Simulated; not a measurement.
Structure of amorphous Si31O62 on 4H silicon carbide (0001) (periodic cell): Atoms 1 to 96 are the crystal's; the lateral cell is the crystal's, and c was relaxed.

```
CELL_PARAMETERS angstrom
      9.28230     0.00000     0.00000
      0.00000    10.71820     0.00000
      0.00000     0.00000    24.75680
ATOMIC_POSITIONS crystal
  C  0.00149 0.17154 0.02304
  C  0.16757 0.41637 0.00694
  C  0.99775 0.67092 0.01293
  C  0.16121 0.92869 0.01221
  C  0.33825 0.16972 0.01999
  C  0.50245 0.42139 0.01628
  C  0.33127 0.67103 0.01979
  C  0.50009 0.91646 0.01503
  C  0.67887 0.16406 0.00575
  C  0.83096 0.42711 0.00525
  C  0.66315 0.68321 0.00952
  C  0.82843 0.91395 0.01471
  C  0.99580 0.00221 0.11578
  C  0.16679 0.25398 0.11466
  C  0.99951 0.50135 0.11127
  C  0.16626 0.75636 0.11291
  C  0.33261 0.00187 0.11446
  C  0.50267 0.25219 0.11153
  C  0.33187 0.50222 0.11228
  C  0.49935 0.75356 0.11740
  C  0.66466 0.00343 0.11511
  C  0.83131 0.25583 0.11269
  C  0.66656 0.50627 0.11075
  C  0.83134 0.75310 0.11569
  C  0.16556 0.08673 0.21592
  C  0.99793 0.33551 0.21560
  C  0.16578 0.58568 0.21491
  C  0.99860 0.83438 0.21660
  C  0.49725 0.08598 0.21680
  C  0.33178 0.33536 0.21529
  C  0.49876 0.58585 0.21541
  C  0.33218 0.83609 0.21792
  C  0.82952 0.08616 0.21595
  C  0.66481 0.33647 0.21492
  C  0.83243 0.58635 0.21551
  C  0.66575 0.83517 0.21892
  C  0.99779 0.00157 0.31328
  C  0.16237 0.25422 0.31956
  C  0.99691 0.50167 0.31593
  C  0.16536 0.75074 0.31877
  C  0.32819 0.00265 0.32019
  C  0.49522 0.25288 0.31934
  C  0.33524 0.50074 0.31634
  C  0.49872 0.75059 0.32192
  C  0.66104 0.99972 0.32120
  C  0.83159 0.25045 0.31919
  C  0.66604 0.50289 0.31509
  C  0.83301 0.75309 0.32343
  Si 0.99434 0.00264 0.03941
  Si 0.17110 0.25398 0.03795
  Si 0.00047 0.50914 0.03184
  Si 0.15879 0.75408 0.03262
  Si 0.33300 0.00286 0.03714
  Si 0.50876 0.25193 0.03091
  Si 0.33176 0.50211 0.03319
  Si 0.49628 0.75266 0.04204
  Si 0.66679 0.00385 0.03890
  Si 0.83364 0.25927 0.03538
  Si 0.66659 0.51283 0.03108
  Si 0.83901 0.74838 0.03932
  Si 0.16579 0.08665 0.13914
  Si 0.99936 0.33772 0.13825
  Si 0.16496 0.58745 0.13698
  Si 0.99879 0.83435 0.13994
  Si 0.49814 0.08698 0.13916
  Si 0.33471 0.33612 0.13770
  Si 0.49888 0.58582 0.13844
  Si 0.33085 0.83603 0.14061
  Si 0.83022 0.08843 0.13918
  Si 0.66539 0.33944 0.13705
  Si 0.83393 0.58635 0.13819
  Si 0.66675 0.83584 0.14118
  Si 0.99854 0.00237 0.23954
  Si 0.16379 0.25300 0.24203
  Si 0.99880 0.50256 0.24009
  Si 0.16508 0.75156 0.24194
  Si 0.32996 0.00264 0.24279
  Si 0.49740 0.25338 0.23984
  Si 0.33269 0.50188 0.24019
  Si 0.49795 0.75117 0.24324
  Si 0.66344 0.00187 0.24152
  Si 0.83200 0.25215 0.23994
  Si 0.66556 0.50351 0.23958
  Si 0.83377 0.75176 0.24368
  Si 0.99901 0.16209 0.34657
  Si 0.16541 0.42327 0.34418
  Si 0.00074 0.66534 0.34481
  Si 0.15743 0.91812 0.34293
  Si 0.32582 0.17000 0.34454
  Si 0.50200 0.42114 0.34232
  Si 0.33083 0.66528 0.34358
  Si 0.49086 0.91705 0.34633
  Si 0.66291 0.16831 0.33065
  Si 0.83132 0.41957 0.34009
  Si 0.66659 0.66581 0.34536
  Si 0.83749 0.92419 0.34460
  Si 0.16569 0.35419 0.64427
  Si 0.76239 0.08312 0.51634
  Si 0.56305 0.61919 0.65197
  Si 0.63282 0.34550 0.63956
  Si 0.92317 0.75974 0.76589
  Si 0.22648 0.13618 0.46417
  Si 0.15216 0.37122 0.93447
  Si 0.59886 0.06564 0.62154
  Si 0.47663 0.95077 0.47564
  Si 0.25723 0.50854 0.74655
  Si 0.11598 0.88986 0.62366
  Si 0.59950 0.10787 0.82804
  Si 0.74596 0.34432 0.76518
  Si 0.16999 0.55151 0.42438
  Si 0.78767 0.36736 0.53012
  Si 0.50477 0.67423 0.74192
  Si 0.08764 0.08106 0.92159
  Si 0.41258 0.83635 0.57938
  Si 0.00856 0.03975 0.43413
  Si 0.13000 0.95925 0.73746
  Si 0.24125 0.38635 0.82411
  Si 0.13398 0.38895 0.52325
  Si 0.65685 0.79340 0.94939
  Si 0.70903 0.64407 0.84770
  Si 0.25882 0.10637 0.82185
  Si 0.67413 0.49292 0.43342
  Si 0.08510 0.14681 0.65860
  Si 0.64462 0.92709 0.73246
  Si 0.82950 0.42549 0.92822
  Si 0.86717 0.73400 0.66687
  Si 0.74817 0.15609 0.93301
  O  0.26652 0.01769 0.76792
  O  0.85702 0.69864 0.81833
  O  0.31057 0.64206 0.40991
  O  0.85647 0.95925 0.40853
  O  0.52922 0.47218 0.63845
  O  0.03759 0.86800 0.77801
  O  0.73808 0.05083 0.58170
  O  0.91444 0.10590 0.92231
  O  0.42697 0.12066 0.83683
  O  0.03290 0.07717 0.71472
  O  0.16728 0.21733 0.93049
  O  0.32287 0.18293 0.41048
  O  0.47318 0.71453 0.61293
  O  0.13189 0.48966 0.79343
  O  0.00322 0.28214 0.64844
  O  0.14670 0.03714 0.86178
  O  0.96229 0.80867 0.62331
  O  0.34647 0.04345 0.49428
  O  0.12960 0.92914 0.40885
  O  0.67005 0.63879 0.41228
  O  0.46360 0.82915 0.51680
  O  0.75461 0.37648 0.59467
  O  0.51468 0.82739 0.73465
  O  0.14722 0.95834 0.95459
  O  0.69450 0.47604 0.49854
  O  0.92313 0.04676 0.49630
  O  0.18143 0.51007 0.48756
  O  0.27053 0.41717 0.88757
  O  0.81615 0.42182 0.40700
  O  0.96339 0.66654 0.71479
  O  0.99775 0.41546 0.90837
  O  0.65000 0.02187 0.68271
  O  0.47627 0.90919 0.41260
  O  0.33034 0.64686 0.74513
  O  0.80057 0.88773 0.95639
  O  0.24594 0.21811 0.65898
  O  0.52738 0.42415 0.40948
  O  0.18892 0.41548 0.58550
  O  0.18054 0.87769 0.68531
  O  0.65583 0.07917 0.88819
  O  0.46903 0.96857 0.60641
  O  0.75216 0.52991 0.88733
  O  0.65842 0.22921 0.79556
  O  0.18886 0.24448 0.81191
  O  0.37295 0.41553 0.77933
  O  0.20381 0.46408 0.68728
  O  0.02576 0.63957 0.41105
  O  0.07841 0.03703 0.61235
  O  0.63184 0.01587 0.48482
  O  0.51080 0.88343 0.95712
  O  0.23490 0.83300 0.58323
  O  0.79660 0.83214 0.72124
  O  0.20992 0.26202 0.50311
  O  0.74199 0.30010 0.91059
  O  0.73597 0.23282 0.50743
  O  0.65833 0.98923 0.79092
  O  0.95937 0.38417 0.52248
  O  0.59565 0.62647 0.79596
  O  0.73797 0.65590 0.64135
  O  0.64424 0.75265 0.88590
  O  0.69583 0.33410 0.70069
  O  0.55162 0.21304 0.62465
```

All values below come from PBE, scalar-relativistic without spin-orbit coupling (plane waves to 420 eV, PAW).

The film was packed at random, melted and quenched by ab initio MD while the crystal's atoms were held, annealed with the faces free, and all was then relaxed with DFT. The hot cell started wider than the set density and was brought back towards it in steps. It is a model cell: composition and starting density were chosen by hand. No dispersion term was used.

Cut-offs for bonds: C-C 1.78 Å, C-Si 2.19 Å, C-O 1.70 Å, Si-Si 2.60 Å, Si-O 1.96 Å, O-O 1.58 Å. Two cations that share two anions don't count as bonded, nor two that share one unless they lie closer than C-C 1.63 Å, C-Si 2.00 Å, Si-Si 2.38 Å.

Question: Which bonds join crystal and film, and how many per nm² of interface (two interfaces a cell)?

Answer: Si-O: 9 (4.5 per nm²), C-Si: 4 (2.0 per nm²), C-O: 3 (1.5 per nm²), Si-Si: 2 (1.0 per nm²).

Question: Give the coordination and bond lengths of the film's atoms.

Answer: 
```json
{
 "Mean coordination of Si": "3.97 (1 with 2, 29 with 4, 1 with 5)",
 "Mean coordination of O": "2.02 (61 with 2, 1 with 3)",
 "Mean Si-O bond": "1.648 Å (spread 0.038 Å)",
 "Mean Si-Si bond": "2.411 Å (spread 0.058 Å)",
 "Bond angle at Si": "mean 109.2°, spread 9.4°",
 "Bond angle at O": "mean 133.1°, spread 20.5°"
}
```

Question: How many Si atoms have 0, 1, 2, 3 and 4 or more oxygen neighbours?

Answer: 0: 39, 1: 9, 2: 1, 3: 9, 4: 21.
